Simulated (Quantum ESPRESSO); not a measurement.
Checking a run of Quantum ESPRESSO on MnSb (P6_3/mmc, 4 atoms in the cell). The aim is a self-consistent single point with DFT, PBE, plane waves, SSSP 1.1.2 efficiency (PBE) pseudopotentials.

Cell that was meant: a = 4.1437 Å, b = 4.1437 Å, c = 5.7739 Å, α = 90.00°, β = 90.00°, γ = 120.00°.

Part of the input:

```fortran
    mixing_beta = 0.3,
/
ATOMIC_SPECIES
Mn    54.9380  sb_pbe_v1.4.uspp.F.UPF
Sb   121.7600  mn_pbe_v1.5.uspp.F.UPF
ATOMIC_POSITIONS {crystal}
Mn  0.00000000    0.00000000    0.00000000
Mn  0.00000000    0.00000000    0.50000000
Sb  0.66666667    0.33333333    0.75000000
Sb  0.33333333    0.66666667    0.25000000
K_POINTS {automatic}
5 5 3  0 0 0
```

Output, abridged:

```
     G-vector sticks info
     --------------------
     sticks:   dense  smooth     PW     G-vecs:    dense   smooth      PW
   [... lines left out ...]
        k(    1) = (   0.0000000   0.0000000   0.0000000), wk =   0.0133333
        k(    2) = (   0.0000000   0.0000000   0.2392216), wk =   0.0266667
        k(    3) = (   0.0000000   0.2309401   0.0000000), wk =   0.0800000
   [... 7 lines left out ...]

     Dense  grid:    78303 G-vectors     FFT dimensions: (  50,  50,  72)

     Smooth grid:    27763 G-vectors     FFT dimensions: (  36,  36,  50)

     Initial potential from superposition of free atoms

     starting charge      56.9998, renormalised to      60.0000
     Self-consistent Calculation

     iteration #  1     ecut=    50.00 Ry     beta= 0.30

     total energy              =    -788.47544805 Ry
     estimated scf accuracy    <      12.57820827 Ry

     total magnetization       =     0.96 Bohr mag/cell
     absolute magnetization    =     1.00 Bohr mag/cell

     iteration #  2     ecut=    50.00 Ry     beta= 0.30

     total energy              =    -789.29529506 Ry
     estimated scf accuracy    <      23.64210790 Ry

     total magnetization       =     0.28 Bohr mag/cell
     absolute magnetization    =     0.43 Bohr mag/cell

   [... lines left out ...]

     total energy              =    -792.03725165 Ry
     estimated scf accuracy    <          3.2E-09 Ry

     total magnetization       =    -0.00 Bohr mag/cell
     absolute magnetization    =     0.00 Bohr mag/cell

     iteration # 28     ecut=    50.00 Ry     beta= 0.30

     Magnetic moment per site  (integrated on atomic sphere of radius R)
     atom   1 (R=0.278)  charge= 12.4858  magn=  0.0000
     atom   2 (R=0.278)  charge= 12.4858  magn=  0.0000
     atom   3 (R=0.278)  charge= 13.7604  magn= -0.0004
     atom   4 (R=0.278)  charge= 13.7604  magn= -0.0004
     End of self-consistent calculation

     the Fermi energy is    11.9933 ev

!    total energy              =    -792.03725167 Ry
     estimated scf accuracy    <          9.0E-10 Ry
     smearing contrib. (-TS)   =      -0.00045342 Ry
     internal energy E=F+TS    =    -792.03679824 Ry

     total magnetization       =    -0.00 Bohr mag/cell
     absolute magnetization    =     0.00 Bohr mag/cell

     convergence has been achieved in  28 iterations

     Forces acting on atoms (cartesian axes, Ry/au):

     atom    1 type  1   force =     0.00000000    0.00000000    0.00000000
   [... zero for the other atoms too ...]

     Total force =     0.000000     Total SCF correction =     0.000000

          total   stress  (Ry/bohr**3)                   (kbar)     P=     -101.95
  -0.00092518   0.00000000   0.00000000         -136.10        0.00        0.00
   0.00000000  -0.00092518   0.00000000            0.00     -136.10        0.00
   0.00000000   0.00000000  -0.00022886            0.00        0.00      -33.67

   JOB DONE.
```

Question: Is anything amiss in this input, and did it matter?

Answer: The run is not sound. The fault is potential files assigned to the wrong elements. Each file describes one element; swapped files give the atoms the wrong cores and charges. To fix it, match the files to the elements. The run converged in 28 iterations without an error; against the sound input the pressure goes from -2.48 to -10.20 GPa and the size of the net moment goes from 1.72 to 0.00 μB/atom.

An input that runs soundly differs in these lines (not the only fix; some lines may just follow from the change or write a value another way):
```diff
-Mn    54.9380  sb_pbe_v1.4.uspp.F.UPF
-Sb   121.7600  mn_pbe_v1.5.uspp.F.UPF
+Mn    54.9380  mn_pbe_v1.5.uspp.F.UPF
+Sb   121.7600  sb_pbe_v1.4.uspp.F.UPF
-Mn  0.00000000    0.00000000    0.00000000
-Mn  0.00000000    0.00000000    0.50000000
-Sb  0.66666667    0.33333333    0.75000000
-Sb  0.33333333    0.66666667    0.25000000
+Mn    0.00000000    0.00000000    0.00000000
+Mn    0.00000000    0.00000000    0.50000000
+Sb    0.66666667    0.33333333    0.75000000
+Sb    0.33333333    0.66666667    0.25000000
```

With that input, the run converged in 17 iterations: free energy E − TS -10780.1317 eV; Fermi level (on the code's own zero) 12.21 eV; pressure -2.48 GPa; size of the cell's spin moment 6.86 μB; site moments (μB, in the program's spheres or projections) Mn 3.50, Mn 3.50, Sb -0.12, Sb -0.12 (DFT, PBE, plane waves, SSSP 1.1.2 efficiency (PBE) pseudopotentials).

On the sound input: the starting cell comes from a database of computed structures (which also holds hypothetical and non-ambient phases and stackings), without a prior relaxation at this level. Its lattice was rescaled by a random factor within 2.5 % of one. The magnetic order is the one reached from the typed start; others were not searched systematically. Without a gap this mesh is coarse (it stands for a supercell whose shortest vector is 17 Å).
